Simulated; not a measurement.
The reference is Pd in the fcc (Cu type) structure (space group Fm-3m, No. 225; a = 3.9455 Å; relaxed with 0.1 eV smearing). Axes: x, y, z lie along the cube axes.

Method: DFT with PBE, PAW potentials and a 420 eV plane-wave cutoff, without spin-orbit coupling.

One thing is altered: a pure shear with ε_xy = ε_yx = 0.0200, atoms relaxed at fixed cell.

Task: Predict the stress tensor and what it implies for the stiffness.

Result: Stress of the strained cell less that of the base (GPa, compression positive):
```
    0.5    -3.0     0.0
   -3.0     0.5     0.0
    0.0     0.0    -0.1
```

Then −Δσ/γ with γ = 2ε = 0.0400 gives secant stiffness values (nonlinear terms included at this strain): C66 ≈ 74 GPa.

As a check, the harmonic strain energy −½ V₀ Δσ:ε is 5.7 meV/atom; the computed energy rise is 5.6 meV/atom.

Whether these cells are dynamically stable was not tested. All final runs are without spin polarisation.
